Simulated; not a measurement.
# Relaxation of cell and atoms of CsPbI3 (Pnma, 20 atoms in the cell) at several settings

```
CELL_PARAMETERS angstrom
     10.65045     0.00000     0.00000
      0.00000     4.84714     0.00000
      0.00000     0.00000    18.03120
ATOMIC_POSITIONS crystal
  Cs 0.08128 0.75000 0.67212
  Cs 0.91872 0.25000 0.32788
  Cs 0.41872 0.25000 0.17212
  Cs 0.58128 0.75000 0.82788
  Pb 0.16185 0.25000 0.93922
  Pb 0.83815 0.75000 0.06078
  Pb 0.33815 0.75000 0.43922
  Pb 0.66185 0.25000 0.56078
  I  0.33721 0.75000 0.00204
  I  0.66279 0.25000 0.99796
  I  0.16279 0.25000 0.50204
  I  0.83721 0.75000 0.49796
  I  0.02927 0.25000 0.11231
  I  0.97073 0.75000 0.88769
  I  0.47073 0.75000 0.61231
  I  0.52927 0.25000 0.38769
  I  0.29632 0.25000 0.78731
  I  0.70368 0.75000 0.21269
  I  0.20368 0.75000 0.28731
  I  0.79632 0.25000 0.71269
```

Base: the program with PBE, PAW files. Its settings: basis.ecutwfc = 420 eV; kpoints.mp_grid.grid = 2 3 1; hamiltonian.xc = pbe; hamiltonian.pseudopotentials = {kind: paw} (the program's default PAW files); scf.occupations.method = fixed. Starting volume 46.54 Å³ per atom.

Each line gives the change from the base single point and the result:

- hamiltonian.xc: pbe → revpbe; relax: default → cell and atoms [DFT, revPBE, plane waves, PAW files made with PBE]: pressure 0.00 GPa; largest force (vector length) 0.006 eV/Å; final cell a = 11.5011 Å, b = 4.9925 Å, c = 18.6612 Å, α = β = γ = 90.00°; final volume per atom 53.58 Å³; relaxation steps 10.
- relax: default → cell and atoms; relax.cell.p_target: default → 5 GPa: pressure 5.00 GPa; largest force (vector length) 0.012 eV/Å; final cell a = 9.826 Å, b = 4.576 Å, c = 16.883 Å, α = β = γ = 90.00°; final volume per atom 37.96 Å³; relaxation steps 7; free energy against the base single point 121.1 meV/atom.

The starting cell comes from a database of computed structures (which also holds hypothetical and non-ambient phases and stackings), without a prior relaxation at this level. The program's pressure includes its estimate of the finite-basis (Pulay) stress.

Left out of this page: 1 run of the series outside the window shown, repeating another row's setting, or not comparable.

Keys are those of the program.
